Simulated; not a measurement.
Start from SnTe in the rock salt structure (space group Fm-3m, No. 225; a = 6.3712 Å).

Level of theory: r2SCAN/PAW, no SOC, earlier PAW set.

Before the change:

| Quantity | Result |
|---|---|
| Valley order | L along ⟨111⟩ 0.13 eV; a point along ⟨110⟩, about 0.6 Å⁻¹ from Γ 0.63 eV; a point along ⟨100⟩, about 0.3 Å⁻¹ from Γ 1.00 eV |

Now apply this change: every lattice vector is shortened by 1.05 %; the atoms relax in the strained cell.

What happens to the energy relative to the base?

The energy rises by 4.6 meV/atom.

What does the calculation give for the valley order after the change?

The valley order (the lowest conduction-band minima on the path, energy above the VBM, named in the base's zone) changes from L along ⟨111⟩ 0.13 eV; a point along ⟨110⟩, about 0.6 Å⁻¹ from Γ 0.63 eV; a point along ⟨100⟩, about 0.3 Å⁻¹ from Γ 1.00 eV to L along ⟨111⟩ 0.03 eV; a point along ⟨110⟩, about 0.6 Å⁻¹ from Γ 0.51 eV; a point along ⟨100⟩, about 0.3 Å⁻¹ from Γ 0.91 eV.

Spin-orbit coupling is missing from these runs, and it matters here: real SnTe has inverted bands at L, so compression tends to widen its gap there, not to narrow it as in this scalar-relativistic calculation. The levels and masses belong to the bands next to the band gap. Stability against distortions was not tested. All final runs are without spin polarisation.
